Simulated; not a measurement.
System: cubic perovskite PbTiO₃ (cubic high-temperature phase). Method: r²SCAN (plane waves, PAW).

Settings: plane-wave cutoff 600 eV, 6×6×6 k mesh, finite displacements, no spin polarisation, scalar-relativistic PAW data made under PBE.

Cell (relaxed at this level):

```
CELL_PARAMETERS angstrom
      3.93509     0.00000     0.00000
      0.00000     3.93509     0.00000
      0.00000     0.00000     3.93509
ATOMIC_POSITIONS crystal
  Ti 0.50000 0.50000 0.50000
  Pb 0.00000 0.00000 0.00000
  O  0.50000 0.00000 0.50000
  O  0.00000 0.50000 0.50000
  O  0.50000 0.50000 0.00000
```

Problem. Estimate the high-frequency dielectric constant that the calculation returns.

Solution. 
- high-frequency dielectric constant = 7.59

Note: the relaxation could not lower the start's symmetry, so the cell can be a saddle point above a distorted one; the run finds an imaginary mode (175i cm⁻¹), so the cell is a saddle point at this level.

Spin–orbit coupling is not included; it can shift volumes and moduli of such heavy elements.
